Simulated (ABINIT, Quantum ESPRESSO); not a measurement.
A Quantum ESPRESSO input for a self-consistent single point of a sheet of SnS2 (3 atoms in the cell) (DFT, PBEsol, plane waves, GBRV 1.5 ultrasoft (PBESOL) pseudopotentials):

```fortran
&control
  calculation = 'scf'
  prefix = 'SnS2'
  outdir = './work'
  pseudo_dir = './'
  tprnfor = .true.
  tstress = .true.
/
&system
  ibrav = 0
  nat = 3
  ntyp = 2
  ecutwfc = 40
  ecutrho = 200
  occupations = 'smearing'
  smearing = 'fermi-dirac'
  degauss = 0.0099958
/
&electrons
  conv_thr = 1.0e-11
  mixing_beta = 0.2
/
ATOMIC_SPECIES
Sn   118.7100  sn_pbesol_v1.4.uspp.F.UPF
S     32.0600  s_pbesol_v1.4.uspp.F.UPF
ATOMIC_POSITIONS crystal
Sn    0.0079780000    0.0130690000    0.5010340000
S     0.3362950000    0.6648360000    0.5865810000
S     0.6557270000    0.3220950000    0.4123850000
K_POINTS automatic
9 9 1  0 0 0
CELL_PARAMETERS angstrom
   3.6114230000     0.0000000000     0.0000000000
  -1.8057120000     3.1275840000     0.0000000000
   0.0000000000     0.0000000000    16.9362990000
```

Write the same calculation as an input for ABINIT.

One input that does it (others would too):

```
# SnS2, JTH v2.0 PBE PAW
pp_dirpath "./"
pseudos "Sn.GGA_PBE-JTH.xml, S.GGA_PBE-JTH.xml"
acell 3*1.0
rprim
         6.8246003902    0.0000000000    0.0000000000
        -3.4123011400    5.9102771918    0.0000000000
         0.0000000000    0.0000000000   32.0049666748
natom 3
ntypat 2
znucl 50 16
typat 1 2 2
xcart
         0.0098512983    0.0772414126   16.0355764729
         0.0264583475    3.9293650471   18.7735053571
         3.3759896044    1.9036707321   13.1983681822
ecut 42 Ry
pawecutdg 84 Ry
pawxcdev 0
ixc -116133
occopt 3
tsmear 0.136 eV
nband 18
kptopt 1
ngkpt 9 9 1
nshiftk 1
shiftk 0 0 0
nstep 80
toldfe 1.0e-09
diemac 10
prtwf 0
prtden 0
enunit 1
```

Basis, cutoffs, solver keys and any potentials are the target program's own. This input uses DFT, PBEsol, plane waves, PAW (JTH v2.0 PBE PAW, files made for PBE).

The starting cell was generated: these elements placed on a structure prototype, without a prior relaxation; it need not be a known phase or ordering of this composition. Its atoms were displaced at random.
